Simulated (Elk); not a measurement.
How far to go with the k-point mesh: Sn (Im-3m, 1 atom in the cell)

```
Sn
1.0
   -1.88897     1.88897     1.88897
    1.88897    -1.88897     1.88897
    1.88897     1.88897    -1.88897
Sn
1
Direct
  0.00000   0.00000   0.00000
```

Method of the run: LDA (PW92), all-electron FP-LAPW, Elk's shipped species files, APW+lo basis with extra local orbitals (Elk).

Base settings: xctype = 3; rgkmax = 8; stype = 3; swidth = 0.00367493 Ha; ngridk = 12 12 12; gmaxvr = 14 1/bohr; nxlo = 2; lorbcnd = true; lmaxi = 2.

The second cell is the first with its lattice scaled by 0.98.

Only quantities that move along the ladder and can be compared are tabulated.

The starting cell comes from a database of computed structures (which also holds hypothetical and non-ambient phases and stackings), without a prior relaxation at this level. Its lattice was rescaled by up to half a per cent. Values depend on the basis (sphere radii, cutoffs, local orbitals), which need not be converged.

| ngridk | free energy less the last step's (meV/atom) | energy of the compressed cell less the first (meV/atom) |
|---|---|---|
| 2 2 2 | -1697.75 | -70.44 |
| 3 3 3 | -38.75 | -20.64 |
| 4 4 4 | 83.82 | -11.99 |
| 5 5 5 | 194.86 | 8.08 |
| 6 6 6 | -23.22 | -11.55 |
| 7 7 7 | -30.80 | -8.86 |
| 8 8 8 | 8.52 | -9.43 |
| 9 9 9 | -9.62 | -14.25 |
| 10 10 10 | 10.97 | -13.81 |
| 11 11 11 | 4.46 | -9.38 |
| 12 12 12 | -0.76 | -14.40 |
| 13 13 13 | 0.00 | -11.51 |
| 14 14 14 | -3.88 | -12.84 |
| 16 16 16 | 1.18 | -11.28 |
| 18 18 18 | -0.18 | -11.61 |
| 19 19 19 | -1.06 | -12.23 |
| 22 22 22 | 0.42 | -12.75 |
| 24 24 24 | -0.35 | -12.39 |
| 27 27 27 | -0.05 | -12.59 |
| 29 29 29 | -0.06 | -12.48 |
| 33 33 33 | 0.09 | -12.59 |
| 36 36 36 | 0.10 | -12.66 |
| 40 40 40 | 0.00 | -12.53 |

Coarsest ngridk that holds the energy of the compressed cell less the first within 0.5 meV/atom of the last step, with all finer ones: 19 19 19; the step before is off by 0.92 meV/atom.

Coarsest ngridk that holds the free energy within 5 meV/atom of the last step, with all finer ones: 11 11 11; the step before is off by 11 meV/atom.

The energy difference between the two cells stays within 1 meV/atom of the last step's from 18 18 18 on, the total only from 22 22 22 on. Up to 10 10 10 much of the error is common to both cells and cancels. On finer meshes this is no longer reliable: at 12 12 12, 13 13 13, 16 16 16 and 18 18 18 the difference is further off than the total.
